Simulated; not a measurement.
We look at the energy of one form of YOF over another. The value is E(A) − E(B), in meV per atom.

A: YOF (R-3m), 6 atoms in the cell; this is a cell whose start was taken from, or built on, an entry of a structure database, and that this text hasn't matched to a measured one, k-point mesh 10×10×10 on the run's own vectors.
```yaml
crystal:
  lattice:
    - [-1.90984, 3.30794, 0.00000]
    - [-3.81968, 0.00000, 0.00000]
    - [-1.90984, 1.10265, 6.36781]
  atoms:
    - { symbol: Y, position: [0.24084, 0.24084, 0.27748] }
    - { symbol: Y, position: [0.75916, 0.75916, 0.72252] }
    - { symbol: F, position: [0.37005, 0.37005, 0.88984] }
    - { symbol: F, position: [0.62995, 0.62995, 0.11016] }
    - { symbol: O, position: [0.12179, 0.12179, 0.63464] }
    - { symbol: O, position: [0.87821, 0.87821, 0.36536] }
```

B: YOF (P4/nmm), 6 atoms in the cell; this is a cell whose start was taken from, or built on, an entry of a structure database, and that this text hasn't matched to a measured one, k-point mesh 10×10×6 on the run's own vectors.
```
CELL_PARAMETERS angstrom
      3.85976     0.00000     0.00000
      0.00000     3.85976     0.00000
      0.00000     0.00000     5.49976
ATOMIC_POSITIONS crystal
  Y  0.50000 0.00000 0.70956
  Y  0.00000 0.50000 0.29044
  O  0.00000 0.00000 0.50000
  O  0.50000 0.50000 0.50000
  F  0.50000 0.50000 0.00000
  F  0.00000 0.00000 0.00000
```

Plane-wave PAW calculations with the program, its default PAW set, cutoff 420 eV. The structures are at rest with PBE; other levels are single points on them. HSE06 runs on coarser k-point meshes, mended by the PBE difference between the two meshes. Neutral cells; Fermi-Dirac smearing of at most 0.05 eV in the solids, energies taken to zero width. The lattices are those relaxed with PBE, so at other levels the solids can be strained. A dispersion term (D3(BJ), or D4 for r2SCAN) was computed beside these levels and is taken off wherever the name lacks it. Nuclei at rest; no vibrational terms. Cells are local rest points, mostly with their start's symmetry.

Question: What is the computed value (HSE06)?

Answer: -11 meV/atom for A less B, so YOF (R-3m) (A) lies lower.
